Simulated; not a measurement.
# Worked example: self-consistent single point of a (111) slab of BaF2 (cut from a parent of space group no. 225; 9 atoms in the cell) in the unnamed code

Computed with PBE (plane waves, PAW; the unnamed code).

The input file:

Unnamed-code input:
```yaml
# BaF2
crystal:
  lattice:
    - [4.37091000, 0.00000000, 0.00000000]
    - [2.18545500, 3.78531900, 0.00000000]
    - [0.00000000, 0.00000000, 22.92211100]
  atoms:
    - { symbol: Ba, position: [0.00000000, 0.00000000, 0.34430500] }
    - { symbol: Ba, position: [0.33333300, 0.33333300, 0.49999800] }
    - { symbol: Ba, position: [0.66666700, 0.66666700, 0.65569500] }
    - { symbol: F, position: [0.66666700, 0.66666700, 0.30538200] }
    - { symbol: F, position: [0.33333300, 0.33333300, 0.38322900] }
    - { symbol: F, position: [0.00000000, 0.00000000, 0.46107500] }
    - { symbol: F, position: [0.66666700, 0.66666700, 0.53892100] }
    - { symbol: F, position: [0.33333300, 0.33333300, 0.61677100] }
    - { symbol: F, position: [0.00000000, 0.00000000, 0.69461800] }
basis:
  ecutwfc: 30.9 Ry
kpoints:
  mp_grid:
    grid: [6, 6, 1]
hamiltonian:
  xc: pbe
  pseudopotentials:
    kind: paw
scf:
  occupations:
    method: fermi_dirac
    width: 0.0007 Ry
output:
  forces: true
  eigenvalues: true
  stress: true
```

The program printed (abridged):

```
WARN the atoms were moved onto the symmetric positions of the space group found under crystal.symmetry.tolerance 1.0e-5 (fractional …
WARN dft: RAYON_NUM_THREADS=1 ignored (pool sized by the plan → 1); use --threads N
Pseudopotentials: kind: paw
Pseudopotential: Ba, paw, valence charge 10
Pseudopotential: F, paw, valence charge 7
Crystal: 9 atoms, lattice volume = 379.253 Å³
Basis set: ecut = 420.4159175005146 eV, 7487 PW (Γ), exchange–correlation on 60×60×320 points (8 copies of the dense FFT grid, shifted against one another)
Bands: 45, of which v1, the nominal top of the filled ones, is band 36 counted from 1 (35 counted from 0)
Symmetry: 12 space group operations
Space group: P-3m1 (ITA 164), of the structure as read, at distance tolerance 7.2e-5 Å
k-points: 7 of 36
Initial density: superposition of atomic densities (neutral atoms: chi_scale 0, normalization atom), corrected by the library's trained network
Initial wavefunctions: pseudopotential atomic-orbital guess
Eigensolver: davidson
Functional: x = pbe(κ = 0.804, μ = 0.2195149727645171), c = pbe(β = 0.06672455060314922)
SCF iter   1: F=—  HF=-22716.653112 eV  |F-HF|=—  |Δ(HF+E_count)|=         —  Δρ=7.34e-4  dr2=2.06e-3  ethr=1.77e-3  ⟨swp⟩=13.1  Hψ=1823  notcnv=0  defer=1
all-band conjugate gradients solve this SCF's bands
preconditioner: auto → Resta (q_TF=auto, 2.068 Å⁻¹)
SCF iter   2: F=—  HF=-22716.657420 eV  |F-HF|=—  |Δ(HF+E_count)|=   4.31e-3  Δρ=8.37e-4  dr2=1.88e-3  ethr=2.86e-6  ⟨swp⟩=4.0  Hψ=811  notcnv=0  defer=28
SCF iter   3: F=—  HF=-22716.657216 eV  |F-HF|=—  |Δ(HF+E_count)|=   2.03e-4  Δρ=2.58e-4  dr2=2.64e-4  ethr=2.61e-6  ⟨swp⟩=2.3  Hψ=451  notcnv=0  defer=28
SCF iter   4: F=—  HF=-22716.657827 eV  |F-HF|=—  |Δ(HF+E_count)|=   6.11e-4  Δρ=2.05e-4  dr2=1.28e-4  ethr=3.67e-7  ⟨swp⟩=4.0  Hψ=598  notcnv=0  defer=28
SCF iter   5: F=—  HF=-22716.657814 eV  |F-HF|=—  |Δ(HF+E_count)|=   1.39e-5  Δρ=9.10e-5  dr2=2.74e-5  ethr=1.77e-7  ⟨swp⟩=2.7  Hψ=468  notcnv=0  defer=28
SCF iter   6: F=—  HF=-22716.658167 eV  |F-HF|=—  |Δ(HF+E_count)|=   3.54e-4  Δρ=3.56e-5  dr2=3.86e-6  ethr=3.81e-8  ⟨swp⟩=2.0  Hψ=510  notcnv=0  defer=28
SCF iter   7: F=—  HF=-22716.658167 eV  |F-HF|=—  |Δ(HF+E_count)|=   7.91e-7  Δρ=1.81e-5  dr2=1.16e-6  ethr=5.37e-9  ⟨swp⟩=2.0  Hψ=391  notcnv=0  defer=28
SCF iter   8: F=-22716.658166 eV  HF=-22716.658166 eV  |F-HF|=7.26e-8  |Δ(HF+E_count)|=   2.33e-7  Δρ=5.40e-6  dr2=9.01e-8  ethr=1.39e-10  ⟨swp⟩=12.9  Hψ=1806  notcnv=0
SCF 1 converged in 8 iterations: F = -22716.658166 eV  dr2 = 9.01e-8
SCF converged after 8 iterations
Free energy (F): -22716.658166 eV
Harris-Foulkes:  -22716.658166 eV  (|F-HF|=7.26e-8)
Internal energy: -22716.658166 eV  (E = F + TS)
E sigma→0 (E₀):  -22716.658166 eV
Fermi energy:    0.778363 eV
--- Per-component energies (eV) ---
  E_band       = -716.729445
  E_kinetic    = 1748.926784
  E_local      = -36640.289092  (includes V_loc(G=0)·N_el)
  E_nonlocal   = 610.344016
  E_hartree    = 17547.568774
  E_xc         = -989.453759
  E_vxc        = -1028.443670  (∫ρ·V_xc dr)
  E_paw        = -16879.493594  (= ΣΔE_a)
  E_vpaw       = -502.441675  (= ΣTr[D̂ρ^β])
  E_aug_tail   = 0.012374  (compensation charges beyond the density's cutoff)
  E_ewald      = 11885.726331
  E_smearing   = -0.000000  (= −TS)
  E_closure    = 0.000000  (closes the sum)
  Σ components = -22716.658166   (vs F -22716.658166, Δ=0.00e0)
--- Forces (eV/Å), atoms counted from 1 ---
  atom   1  Ba    -0.00000000    -0.00000000    -0.28746383
  atom   2  Ba     0.00000000     0.00000000     0.00000000
  atom   3  Ba    -0.00000000     0.00000000     0.28746383
  atom   4  F      0.00000000     0.00000000     0.12675699
  atom   5  F      0.00000000    -0.00000000     0.08460910
  atom   6  F      0.00000000     0.00000000    -0.09311866
  atom   7  F      0.00000000    -0.00000000     0.09311866
  atom   8  F      0.00000000     0.00000000    -0.08460910
  atom   9  F     -0.00000000    -0.00000000    -0.12675699
  max |Σ_I F_I| component: 2.78e-17 eV/Å
--- Stress (GPa, compression-positive) ---
       -0.125458      -0.000000       0.000000
        0.000000      -0.125458      -0.000000
        0.000000      -0.000000       0.266608
  P = ⅓ Tr σ = 0.0052 GPa (0.052 kbar)
  The stress holds the Pulay correction. Without it, at fixed plane waves, as pw.x and ABINIT print it: P = -0.1786 GPa
--- Band table (eV; the first three rows and the last of 7) ---
  k-point 0: bands = ["-25.7176", "-25.6624", "-25.5467", "-21.8783", "-21.7618", "-21.6751", "-21.6614", "-20.9768", "-20.9764", "-10.7707", "-10.7525", "-10.6879", "-10.6879", "-10.6325", "-10.6325", "-10.5975", "-10.5698", "-10.5698", "-4.1429", [...]
  k-point 1: bands = ["-25.6750", "-25.6285", "-25.5175", "-21.8822", "-21.8161", "-21.7094", "-21.6919", "-21.0084", "-21.0083", "-10.8130", "-10.7916", "-10.7488", "-10.6832", "-10.6812", "-10.6610", "-10.6135", "-10.6130", "-10.5416", "-4.0254", [...]
  k-point 2: bands = ["-25.5825", "-25.5580", "-25.4605", "-21.9473", "-21.8681", "-21.7872", "-21.7598", "-21.0678", "-21.0674", "-10.9150", "-10.8722", "-10.8623", "-10.7806", "-10.7385", "-10.7004", "-10.6744", "-10.5885", "-10.4705", "-3.9337", [...]
  k-point 6: bands = ["-25.5032", "-25.5032", "-25.4228", "-21.9483", "-21.9483", "-21.8517", "-21.8075", "-21.1192", "-21.1192", "-10.9119", "-10.9119", "-10.8445", "-10.7949", "-10.7949", "-10.7429", "-10.6551", "-10.6551", "-10.6333", "-3.8793", [...]
```

The run converged in 8 iterations.

The starting cell has typed, rounded lattice constants, without a prior relaxation at this level. The slab is cut from that crystal, and its faces are unrelaxed. Its lattice was rescaled by up to half a per cent. Spin polarisation is off, though cut faces can carry moments; a gap of a slab can lie between surface states.
